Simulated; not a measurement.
**CsSnI3, response to strain**

Consider CsSnI3 in the cubic perovskite structure (space group Pm-3m, No. 221; a = 6.271 Å). Axes: x, y, z lie along the cube axes.

Strains are applied to the cell and any free atomic positions relax.

Computed with PBE, without spin-orbit coupling.

Notes on the quantities. energy relative to the base: free energy F.

```
case                         band gap  volume per atom  energy relative to the base
---------------------------  --------  ---------------  ---------------------------
base                          0.45 eV         49.33 Å³                   0 meV/atom
tensor shear ε_xy = +2.00 %   0.42 eV         49.31 Å³                +1.1 meV/atom
tensor shear ε_xy = +0.67 %   0.44 eV         49.33 Å³                +0.1 meV/atom
tensor shear ε_xy = +1.00 %   0.43 eV         49.32 Å³                +0.3 meV/atom
tensor shear ε_xy = +0.33 %   0.45 eV         49.33 Å³                 0.0 meV/atom
tensor shear ε_xy = +1.67 %   0.42 eV         49.32 Å³                +0.8 meV/atom
tensor shear ε_xy = +1.33 %   0.43 eV         49.32 Å³                +0.5 meV/atom
```

With I present, leaving out spin-orbit coupling can change the band edges. Whether these cells are dynamically stable was not tested. Many cubic perovskites are stable only at high temperature; tilts and polar distortions were not tested.
